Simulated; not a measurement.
Cells marked so need not be the phases stable at ambient conditions, and some may be hypothetical.

By PBEsol, each system below comes out a metal.

Ballistic conductance counts the channels of both spins, as a mean over 0.1 eV about the Fermi level; spin-orbit coupling is left out.

A. ReO3 (Pm-3m, ReO3 type, not sure to be the ambient phase, 4 atoms a cell, 13.3 Å³ an atom, -4 GPa at this level), current normal to (111)
B. CoPt (P4/mmm, 2 atoms a cell, 13.4 Å³ an atom, -7 GPa at this level), current normal to (111), imposed ferromagnetic order
C. CoSb (P6_3/mmc, NiAs type, not sure to be the ambient phase, 4 atoms a cell, 16.5 Å³ an atom, -3 GPa at this level), current normal to (100)

### Question
Rank these by ballistic conductance per area (highest first), as the program with PBEsol gives it.

### Answer
B (1.3 × 10¹⁵ S/m²), C (0.89 × 10¹⁵ S/m²), A (0.63 × 10¹⁵ S/m²)
